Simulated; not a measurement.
Strongest site found for C on several surfaces, against an atom of graphite.

Host crystal: 4H silicon carbide, with a band gap (PBE, scalar-relativistic without spin-orbit coupling).

Computed with PBE (plane waves to 420 eV, PAW).

Counted are starts at which the adsorbate stayed whole and on top. Thin slabs; no dispersion, zero-point or thermal terms; negative values mean that C is more stable on the surface than in graphite, and a free C atom can bind strongly even where the value is positive. On the H-covered silicon carbide, C started straight above an H atom and symmetry kept it there, so it may not be a true minimum.

```json
[
 {"surface, area an adsorbate": "fcc Al (111), 7 Å²", "bonded to": "3 Al", "E_ads (eV)": "3.37", "shortest bond to the host (Å)": "1.93"},
 {"surface, area an adsorbate": "fcc Al (111), 28 Å²", "bonded to": "4 Al", "E_ads (eV)": "1.31", "shortest bond to the host (Å)": "1.87"},
 {"surface, area an adsorbate": "bcc Mo (110), 14 Å²", "bonded to": "4 Mo", "E_ads (eV)": "0.66", "shortest bond to the host (Å)": "1.95"},
 {"surface, area an adsorbate": "4H silicon carbide (0001) (H on every top atom), 33 Å²", "bonded to": "H", "E_ads (eV)": "6.92", "shortest bond to the host (Å)": "?"},
 {"surface, area an adsorbate": "hcp Co, ferromagnetic (0001), 5 Å²", "bonded to": "3 Co", "E_ads (eV)": "?", "shortest bond to the host (Å)": "1.77"},
 {"surface, area an adsorbate": "bcc Ta (110), 8 Å²", "bonded to": "4 Ta", "E_ads (eV)": "?", "shortest bond to the host (Å)": "?"},
 {"surface, area an adsorbate": "hcp Ru (0001), 6 Å²", "bonded to": "3 Ru", "E_ads (eV)": "1.66", "shortest bond to the host (Å)": "1.93"},
 {"surface, area an adsorbate": "fcc Al (111), 14 Å²", "bonded to": "3 Al", "E_ads (eV)": "2.23", "shortest bond to the host (Å)": "1.87"},
 {"surface, area an adsorbate": "fcc Cu (111), 11 Å²", "bonded to": "3 Cu", "E_ads (eV)": "3.56", "shortest bond to the host (Å)": "1.85"}
]
```

Problem. What belongs in the gaps?

Solution. 
- 4H silicon carbide (0001) (H on every top atom), 33 Å², shortest bond to the host (Å): 1.27
- hcp Co, ferromagnetic (0001), 5 Å², E_ads (eV): 2.33
- bcc Ta (110), 8 Å², E_ads (eV): 1.02
- bcc Ta (110), 8 Å², shortest bond to the host (Å): 1.97
